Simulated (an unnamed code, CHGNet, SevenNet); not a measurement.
Hf2Si (I4/mcm, No. 140; start mp-9938): enthalpy of formation by level of theory

No measured value is used here.

```csv
level (code),value (eV/atom)
CHGNet-r²SCAN (CHGNet),___
SevenNet-0 (SevenNet),-0.744
LDA (unnamed code),-0.792
PBE (unnamed code),-0.739
PBEsol (unnamed code),-0.797
PBE-D3(BJ) (unnamed code),___
PBE-D4 (unnamed code),-0.767
```

**Question.** Fill in the missing entries.

**Answer.** 
- CHGNet-r²SCAN (CHGNet), value (eV/atom): -0.785
- PBE-D3(BJ) (unnamed code), value (eV/atom): -0.807

Density-functional levels without +SOC have no spin–orbit coupling, which shifts binding energies of heavy elements. CHGNet-r²SCAN, SevenNet-0, LDA, PBE, PBEsol, PBE-D3(BJ), PBE-D4: the relaxation could not lower the start's symmetry, so the cell can be a saddle point above a distorted one. Each level is taken at its own relaxed cell. The unnamed code's density-functional and Hartree–Fock values are scalar-relativistic unless marked +SOC, with PAW data made under PBE.

Machine-learned potentials (CHGNet-r²SCAN, SevenNet-0) are trained on DFT data, which may include these solids.

A start named mp-… is a Materials Project structure, which can be a computed phase never made.
